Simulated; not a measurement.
## Al2Cu, element substitutions

Consider Al2Cu (space group I4/mcm, No. 140; a = 6.006 Å, c = 4.791 Å).

Each row replaces one element on all its sites; cell and atoms are relaxed.

The values are results of r2SCAN/PAW, no spin-orbit coupling, earlier PAW set, not measurements.

```
variant      density  shortest interatomic distance  c/a ratio
-------  -----------  -----------------------------  ---------
base      4.52 g/cm³                        2.395 Å      0.798
Cu → Cd   4.70 g/cm³                        2.611 Å      0.859
Al → Re  17.77 g/cm³                        2.324 Å      0.785
Cu → As   3.93 g/cm³                        2.722 Å      1.364
```

Stability against distortions was not tested. As relaxed here, Al2Cd, Re2Cu and Al2As are hypothetical phases, not in the database extracts checked. The final runs are not spin-polarised. Al2As changed shape or symmetry markedly on relaxing and may have left the parent's structure type.
